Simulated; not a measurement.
# A computed series for AlNi3: pressure series

The reference is AlNi3 (space group P6_3/mmc, No. 194; a = 5.004 Å, c = 4.027 Å; weakly magnetic (sensitive to the mesh)). This is a hypothetical hexagonal form; the known phase of AlNi3 is cubic (L1_2 type, Pm-3m).

Cell and atoms are relaxed at each pressure.

The values are results of DFT with PBEsol, PAW potentials and a 420 eV plane-wave cutoff, scalar-relativistic without spin-orbit coupling, not measurements.

Two rows of this table had their results exchanged by mistake.

| pressure | volume per atom (Å³) | shortest distance (Å) | band gap |
|---|---|---|---|
| pressure −2 GPa | 11.03 | 2.474 | zero |
| pressure −1 GPa | 10.97 | 2.470 | zero |
| pressure 0.3 GPa | 10.90 | 2.465 | zero |
| pressure 0.7 GPa | 10.66 | 2.448 | zero |
| pressure 1.5 GPa | 10.84 | 2.461 | zero |
| pressure 3 GPa | 10.76 | 2.455 | zero |
| pressure 5 GPa | 10.88 | 2.464 | zero |
| pressure 7.5 GPa | 10.55 | 2.440 | zero |
| pressure 10 GPa | 10.44 | 2.432 | zero |

Task: Which two?

Result: The rows for pressure 0.7 GPa and pressure 5 GPa: the volume has to fall steadily with pressure, so 10.88 Å³ belongs to pressure 0.7 GPa and 10.66 Å³ to pressure 5 GPa.

Other magnetic orders, which the real material may have, were not ruled out. Load acts through the strain it causes; cell and atoms are relaxed under it. Stability against distortions was not tested. Competing high-pressure phases were not computed. In the reference, the Ni moments were started at 2 μB and fell to about 0.17 μB, all parallel.
